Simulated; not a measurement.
Base system: Yb in the fcc (Cu type) structure (space group Fm-3m, No. 225).

```xyz
1
Lattice="0.0000 2.5346 2.5346 2.5346 0.0000 2.5346 2.5346 2.5346 0.0000" Properties=species:S:1:pos:R:3 pbc="T T T"
Yb     0.0000     0.0000     0.0000
```

Level of theory: plane-wave PAW DFT at the PBEsol level (unnamed code 420 eV), no spin-orbit coupling.

Base values:

| Quantity | Result |
|---|---|
| Pressure | 0.0 GPa |
| Band gap | zero |

Modification: every lattice vector is shortened by 4.69 %, atoms relaxed at fixed cell.

Problem. What does the calculation give for the pressure after the change?

Solution. The pressure goes from zero to 3.8 GPa.

Problem. What happens to the energy relative to the base?

Solution. The energy goes up by 47 meV/atom.

Problem. How does this affect the band gap?

Solution. The band gap remains zero.

The state of the 4f shell was not checked for lower solutions. The cells carry an imposed strain or load. Stability against distortions was not tested. Starting moments died away, wholly or in part, for the base; another magnetic solution may exist. All final runs are without spin polarisation.
